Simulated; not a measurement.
The parent structure is CdF2 in the fluorite structure (space group Fm-3m, No. 225; a = 5.481 Å). Axes: x, y, z lie along the cube axes.

Computed with DFT with PBE, PAW potentials and a 420 eV plane-wave cutoff, spin-orbit coupling left out.

Modification: uniaxial strain ε_zz = +2.50 %, all other strain components held at zero; the atoms relax in the strained cell.

### Question
Predict the stress tensor and what it implies for the stiffness.

### Answer
Stress of the strained cell less that of the base (GPa, compression positive):
```
  -1.33    0.00    0.00
   0.00   -1.33    0.00
   0.00    0.00   -3.88
```

Then −Δσ_ii/ε with ε = 0.0250 gives secant stiffness values (nonlinear terms included at this strain): C33 ≈ 155 GPa, C13 ≈ 53 GPa and C23 ≈ 53 GPa.

As a check, the harmonic strain energy −½ V₀ Δσ:ε is 4.2 meV/atom; the computed energy rise is 4.2 meV/atom.

No phonon test of stability was made.
